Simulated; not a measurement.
ZrS2, response to strain

Base system: ZrS2 in the CdI2 type structure (space group P-3m1, No. 164; a = 3.635 Å, c = 5.720 Å; layered, stacked along the Cartesian z axis). Axes: x lies along a and z along c of the hexagonal cell.

Strains are applied to the cell and any free atomic positions relax.

Method: Kohn–Sham DFT with the PBE-D3(BJ) functional, run with PAW and 420 eV plane waves, scalar-relativistic without spin-orbit coupling.

Notes on the quantities. energy relative to the base: free energy F.

```
case                            band gap  smallest direct gap  energy relative to the base     gap character  volume per atom
------------------------------  --------  -------------------  ---------------------------  ----------------  ---------------
base                             0.66 eV              1.41 eV                   0 meV/atom                 –         21.81 Å³
uniaxial strain ε_xx = −2.50 %   0.49 eV              1.35 eV                +6.1 meV/atom  indirect, Γ → M₂         21.27 Å³
uniaxial strain ε_xx = −1.00 %   0.59 eV              1.39 eV                +1.0 meV/atom  indirect, Γ → M₂         21.60 Å³
uniaxial strain ε_xx = −0.50 %   0.63 eV              1.40 eV                +0.2 meV/atom  indirect, Γ → M₂         21.71 Å³
uniaxial strain ε_xx = +0.50 %   0.67 eV              1.38 eV                +0.2 meV/atom  indirect, Γ → L₂         21.92 Å³
uniaxial strain ε_xx = +1.00 %   0.69 eV              1.35 eV                +0.9 meV/atom  indirect, Γ → L₂         22.03 Å³
uniaxial strain ε_xx = +1.50 %   0.70 eV              1.33 eV                +2.0 meV/atom  indirect, Γ → L₂         22.14 Å³
uniaxial strain ε_xx = +2.00 %   0.72 eV              1.30 eV                +3.6 meV/atom  indirect, Γ → L₂         22.25 Å³
uniaxial strain ε_xx = +2.50 %   0.73 eV              1.27 eV                +5.6 meV/atom  indirect, Γ → L₂         22.36 Å³
uniaxial strain ε_xx = +3.00 %   0.74 eV              1.25 eV                +7.9 meV/atom  indirect, Γ → L₂         22.47 Å³
```

No phonon test of stability was made. k-point labels follow each cell's own Brillouin zone.
